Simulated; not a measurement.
SrTe: uniaxial strain ε_zz = +1.50 %

The parent structure is SrTe in the rock salt structure (space group Fm-3m, No. 225; a = 6.719 Å). Axes: x, y, z lie along the cube axes.

Now apply this change: the cell is stretched by 1.50 % along z with no lateral relaxation, atoms relaxed at fixed cell.

Level of theory: PBE, scalar-relativistic without spin-orbit coupling. k-mesh 9×9×9 (Γ-centred); smearing 0.05 eV (Fermi–Dirac).

```json
[
 {"quantity": "volume per atom", "base": "37.92 Å³", "changed": "38.49 Å³", "shift": "+0.57 Å³"},
 {"quantity": "shortest interatomic distance", "base": "3.360 Å", "changed": "3.360 Å", "shift": "0.000 Å"},
 {"quantity": "energy relative to the base (free energy F)", "base": "0 meV/atom", "changed": "+1.9 meV/atom", "shift": "+1.9 meV/atom"},
 {"quantity": "pressure (mean of the normal stresses, compression positive)", "base": "-0.01 GPa", "changed": "-0.46 GPa", "shift": "-0.45 GPa"},
 {"quantity": "band gap", "base": "1.78 eV", "changed": "1.81 eV", "shift": "+0.03 eV"},
 {"quantity": "gap character", "base": "–", "changed": "indirect, Γ → X", "shift": "–"},
 {"quantity": "smallest direct gap", "base": "2.50 eV", "changed": "2.50 eV", "shift": "0.00 eV"},
 {"quantity": "electron mass", "base": "1.3 mₑ along k, 0.26 mₑ across (at X)", "changed": "1.3 mₑ along k, 0.27 mₑ across (at X)", "shift": "–"},
 {"quantity": "valence-band top at Γ (three highest levels, from the VBM)", "base": "0.00, 0.00, 0.00 eV", "changed": "0.00, 0.00, -0.01 eV", "shift": "–"},
 {"quantity": "valley order (the lowest conduction-band minima on the path, energy above the VBM, named in the base's zone)", "base": "X along ⟨100⟩ 1.78 eV; Γ 2.75 eV", "changed": "X along [100] 1.81 eV; X along [001] 1.82 eV; Γ 2.67 eV", "shift": "–"},
 {"quantity": "stress (xx, yy, zz, yz, xz, xy; compression positive)", "base": "–", "changed": "(-0.17, -0.17, -1.03, 0.00, 0.00, 0.00) GPa", "shift": "–"}
]
```

Final structure:

```
CELL_PARAMETERS angstrom
      0.00000     3.35951     3.40991
      3.35951     0.00000     3.40991
      3.35951     3.35951     0.00000
ATOMIC_POSITIONS crystal
  Sr 0.00000 0.00000 0.00000
  Te 0.50000 0.50000 0.50000
```

With Te present, leaving out spin-orbit coupling can change the band edges. Effective masses come from finite differences of ±0.01 Å⁻¹. Along k means along the line from Γ to the band edge. Whether these cells are dynamically stable was not tested. k-point labels follow each cell's own Brillouin zone.
